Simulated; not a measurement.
## A computed series for Ca: element substitutions

Start from Ca in the fcc (Cu type) structure (space group Fm-3m, No. 225; a = 5.4552 Å).

Each row replaces one element on all its sites; cell and atoms are relaxed.

Levels (PAW): PBEsol (420 eV, spin-orbit coupling left out); r2SCAN (500 eV, without spin-orbit coupling).

Pressures by level, all at the geometries relaxed with PBEsol:

| case | PBEsol | r2SCAN |
|---|---|---|
| base | 0.0 GPa | 1.2 GPa |
| Ca → Y | 0.0 GPa | 3.1 GPa |
| Ca → Sr | 0.0 GPa | 1.2 GPa |
| Ca → K | 0.0 GPa | 0.3 GPa |

Single points use the geometry relaxed with PBEsol. Their cutoffs differ, which shifts pressures a little. No phonon test of stability was made. For K in this form, whether it has been made was not checked. The final runs are not spin-polarised. This is not the structure that Y has at room temperature and ambient pressure. This is not the structure that K has at room temperature and ambient pressure.
